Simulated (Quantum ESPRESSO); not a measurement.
Output of a Quantum ESPRESSO run (abridged):

```
     file Cr.pbe-spn-kjpaw_psl.1.0.0.UPF: wavefunction(s)  3S 3P 3D renormalized
     file I.pbe-n-kjpaw_psl.1.0.0.UPF: wavefunction(s)  5S renormalized
     Message from routine setup:
     using ibrav=0 with symmetry is DISCOURAGED, use correct ibrav instead
     G-vector sticks info
     --------------------
     sticks:   dense  smooth     PW     G-vecs:    dense   smooth      PW
     Sum        6095    2713    753               301943    89473   13061

     bravais-lattice index     =            0
     lattice parameter (alat)  =      13.7715  a.u.
     unit-cell volume          =    1624.6911 (a.u.)^3
     number of atoms/cell      =            8
     number of atomic types    =            2
     number of electrons       =        70.00
     number of Kohn-Sham states=           42
     kinetic-energy cutoff     =      55.0000  Ry
     charge density cutoff     =     495.0000  Ry
     scf convergence threshold =      1.0E-11
     mixing beta               =       0.3000
     number of iterations used =            8  plain     mixing
     Exchange-correlation= SLA  PW   PBX  PBC
                           (   1   4   3   4   0   0   0)

     crystal axes: (cart. coord. in units of alat)
               a(1) = (   0.460458   0.265846   0.846938 )
               a(2) = (  -0.460458   0.265846   0.846938 )
               a(3) = (   0.000000  -0.531691   0.846938 )

     reciprocal axes: (cart. coord. in units 2 pi/alat)
               b(1) = (  1.085875  0.626930  0.393575 )
               b(2) = ( -1.085875  0.626930  0.393575 )
               b(3) = (  0.000000 -1.253860  0.393575 )

     ./Cr.pbe-spn-kjpaw_psl.1.0.0.UPF
     Pseudo is Projector augmented-wave + core cor, Zval = 14.0
     Shape of augmentation charge: PSQ
     Using radial grid of 1183 points,  6 beta functions with:
     Q(r) pseudized with 0 coefficients

     ./I.pbe-n-kjpaw_psl.1.0.0.UPF
   [... lines left out ...]
         4        I      tau(   4) = (   0.1533326  -0.2661115   1.0705298  )
         5        I      tau(   5) = (   0.1537931   0.2658457   1.0705298  )
         6        I      tau(   6) = (   0.3071257  -0.0002658   1.4702847  )
         7        I      tau(   7) = (  -0.1533326   0.2661115   1.4702847  )
         8        I      tau(   8) = (  -0.1537931  -0.2658457   1.4702847  )

     number of k points=     6  Marzari-Vanderbilt smearing, width (Ry)=  0.0037
                       cart. coord. in units 2pi/alat
        k(    1) = (   0.0000000   0.0000000   0.0000000), wk =   0.0370370
        k(    2) = (   0.0000000  -0.4179534   0.1311915), wk =   0.2222222
        k(    3) = (  -0.3619583  -0.2089767   0.2623831), wk =   0.2222222
        k(    4) = (  -0.3619583   0.6269301   0.0000000), wk =   0.2222222
        k(    5) = (   0.0000000   0.0000000   0.3935746), wk =   0.0740741
        k(    6) = (   0.0000000   0.8359068   0.1311915), wk =   0.2222222

     Dense  grid:   301943 G-vectors     FFT dimensions: ( 100, 100, 100)

     Smooth grid:    89473 G-vectors     FFT dimensions: (  72,  72,  72)

     Initial potential from superposition of free atoms

     starting charge      69.9980, renormalised to      70.0000
     Self-consistent Calculation

     iteration #  1     ecut=    55.00 Ry     beta= 0.30
     Davidson diagonalization with overlap
     ethr =  1.00E-02,  avg # of iterations =  2.0

     total energy              =   -2769.75265718 Ry
     estimated scf accuracy    <       0.74712835 Ry

     total magnetization       =     6.07 Bohr mag/cell
     absolute magnetization    =     7.26 Bohr mag/cell

     iteration #  2     ecut=    55.00 Ry     beta= 0.30
     Davidson diagonalization with overlap
     ethr =  1.07E-03,  avg # of iterations =  3.3

     total energy              =   -2769.96753657 Ry
     estimated scf accuracy    <       1.53231741 Ry

     total magnetization       =     6.00 Bohr mag/cell
     absolute magnetization    =     6.48 Bohr mag/cell

     iteration #  3     ecut=    55.00 Ry     beta= 0.30
     Davidson diagonalization with overlap
     ethr =  1.07E-03,  avg # of iterations =  1.5

     total energy              =   -2770.04650715 Ry
     estimated scf accuracy    <       0.11618549 Ry

   [... lines left out ...]

     iteration # 18     ecut=    55.00 Ry     beta= 0.30
     Davidson diagonalization with overlap
     ethr =  1.00E-13,  avg # of iterations =  1.6

     total energy              =   -2770.10411680 Ry
     estimated scf accuracy    <          7.7E-11 Ry

     total magnetization       =     6.00 Bohr mag/cell
     absolute magnetization    =     7.30 Bohr mag/cell

     iteration # 19     ecut=    55.00 Ry     beta= 0.30
     Davidson diagonalization with overlap
     ethr =  1.00E-13,  avg # of iterations =  1.8

     Magnetic moment per site  (integrated on atomic sphere of radius R)
     atom   1 (R=0.157)  charge= 12.4540  magn=  3.0207
     atom   2 (R=0.157)  charge= 12.4540  magn=  3.0207
     atom   3 (R=0.157)  charge=  4.2279  magn= -0.0679
     atom   4 (R=0.157)  charge=  4.2279  magn= -0.0679
     atom   5 (R=0.157)  charge=  4.2279  magn= -0.0679
     atom   6 (R=0.157)  charge=  4.2279  magn= -0.0679
     atom   7 (R=0.157)  charge=  4.2279  magn= -0.0679
     atom   8 (R=0.157)  charge=  4.2279  magn= -0.0679
     End of self-consistent calculation

 ------ SPIN UP ------------

          k = 0.0000 0.0000 0.0000 ( 11145 PWs)   bands (ev):

   -66.4849 -66.4846 -37.8361 -37.8352 -37.8284 -37.8284 -37.8251 -37.8251
    -7.1133  -5.8275  -5.6841  -5.6841  -5.6751  -5.6751   1.1446   1.9069
     2.2344   2.2344   2.3458   2.3458   2.6668   3.3812   3.5326   3.7438
     3.7438   3.9185   3.9185   4.8741   4.8741   5.1318   5.2078   5.4355
     5.4355   5.8862   5.8862   6.2675   6.2675   6.4745   7.4861   7.4861
     7.5063   7.5063

          k = 0.0000-0.4180 0.1312 ( 11198 PWs)   bands (ev):

   -66.4848 -66.4847 -37.8359 -37.8354 -37.8286 -37.8279 -37.8257 -37.8250
    -6.8071  -6.1066  -5.8246  -5.7567  -5.6937  -5.6400   1.3868   1.6681
     1.8651   2.2932   2.4192   3.2354   3.4066   3.4513   3.5160   3.7147
     4.0741   4.1772   4.2733   4.5027   4.8137   4.9776   5.1289   5.2327
     5.3766   5.4378   5.5281   5.7292   6.0537   6.2606   7.1653   7.4011
     7.5888   7.6963

   [... 4 blocks of this kind left out ...]

 ------ SPIN DOWN ----------

          k = 0.0000 0.0000 0.0000 ( 11145 PWs)   bands (ev):

   -63.3695 -63.3692 -34.7980 -34.7966 -34.7437 -34.7437 -34.7396 -34.7396
    -7.1418  -5.8916  -5.7464  -5.7464  -5.7410  -5.7410   1.3211   2.1835
     2.2987   2.2987   2.5074   2.5074   2.7126   3.5250   3.5776   4.3340
     4.3340   4.4166   4.4166   5.6120   5.6120   6.2042   6.2042   6.4162
     8.0999   8.0999   8.1069   8.2780   8.3837   8.3837   8.7677   8.7677
     8.9354   8.9354

          k = 0.0000-0.4180 0.1312 ( 11198 PWs)   bands (ev):

   -63.3695 -63.3693 -34.7977 -34.7969 -34.7440 -34.7430 -34.7404 -34.7394
    -6.8420  -6.1614  -5.8846  -5.8191  -5.7579  -5.7024   1.5807   1.8492
     1.8948   2.3829   2.6035   3.4895   3.6675   3.8416   3.8511   4.1734
     4.4171   4.4707   4.5613   4.7942   5.1905   5.4668   5.7918   5.9315
     7.9079   8.0126   8.2586   8.3546   8.4568   8.5154   8.5883   8.6885
     8.9259   9.0761

   [... 4 blocks of this kind left out ...]

     the Fermi energy is     6.7745 ev

!    total energy              =   -2770.10411681 Ry
   [... lines left out ...]
     xc contribution           =    -139.40144150 Ry
     ewald contribution        =    -288.26305611 Ry
     one-center paw contrib.   =   -2227.32852120 Ry

     total magnetization       =     6.00 Bohr mag/cell
     absolute magnetization    =     7.30 Bohr mag/cell

     convergence has been achieved in  19 iterations

     Forces acting on atoms (cartesian axes, Ry/au):

     atom    1 type  1   force =     0.00000000    0.00000000    0.00006246
     atom    2 type  1   force =     0.00000000    0.00000000   -0.00006246
     atom    3 type  2   force =     0.00550859   -0.01461102   -0.03040632
     atom    4 type  2   force =     0.00989922    0.01207609   -0.03040632
     atom    5 type  2   force =    -0.01540781    0.00253493   -0.03040632
     atom    6 type  2   force =    -0.00550859    0.01461102    0.03040632
     atom    7 type  2   force =    -0.00989922   -0.01207609    0.03040632
     atom    8 type  2   force =     0.01540781   -0.00253493    0.03040632

     Total force =     0.083727     Total SCF correction =     0.000004

          total   stress  (Ry/bohr**3)                   (kbar)     P=       17.86
   0.00013311  -0.00000000   0.00000000           19.58       -0.00        0.00
   0.00000000   0.00013311   0.00000000            0.00       19.58        0.00
  -0.00000000   0.00000000   0.00009798           -0.00        0.00       14.41

   JOB DONE.
```

### Question
What input produced this log?

### Answer
Other spellings and defaults could give the same log, and not every line can be read from it. The input that was run (DFT, PBE, plane waves, PSlibrary PAW (PBE) pseudopotentials):

```fortran
&control
    calculation = 'scf',
    outdir = './tmp',
    pseudo_dir = './',
    tprnfor = .true.,
    tstress = .true.,
/
&system
    ibrav = 0,
    nat = 8,
    ntyp = 2,
    ecutwfc = 55,
    ecutrho = 495,
    occupations = 'smearing',
    smearing = 'marzari-vanderbilt',
    degauss = 0.0036749,
    nspin = 2,
    starting_magnetization(1) = 0.214,
/
&electrons
    conv_thr = 1.0e-11,
    mixing_beta = 0.3,
/
ATOMIC_SPECIES
Cr    51.9961  Cr.pbe-spn-kjpaw_psl.1.0.0.UPF
I    126.9045  I.pbe-n-kjpaw_psl.1.0.0.UPF
CELL_PARAMETERS angstrom
   3.35562981     1.93737377     6.17213600
  -3.35562981     1.93737377     6.17213600
   0.00000000    -3.87474755     6.17213600
ATOMIC_POSITIONS angstrom
Cr    0.00000000    0.00000000    6.17207428
Cr    0.00000000    0.00000000   12.34433372
I    -2.23820509    0.00193737    7.80157990
I     1.11742473   -1.93931115    7.80157990
I     1.12078036    1.93737377    7.80157990
I     2.23820509   -0.00193737   10.71482810
I    -1.11742473    1.93931115   10.71482810
I    -1.12078036   -1.93737377   10.71482810
K_POINTS automatic
3 3 3  0 0 0
```

The starting cell was generated: these elements placed on a structure prototype, without a prior relaxation; it need not be a known phase or ordering of this composition. Its lattice was rescaled by a random factor within 2.5 % of one. The magnetic order is the one reached from the typed start; others were not searched systematically.
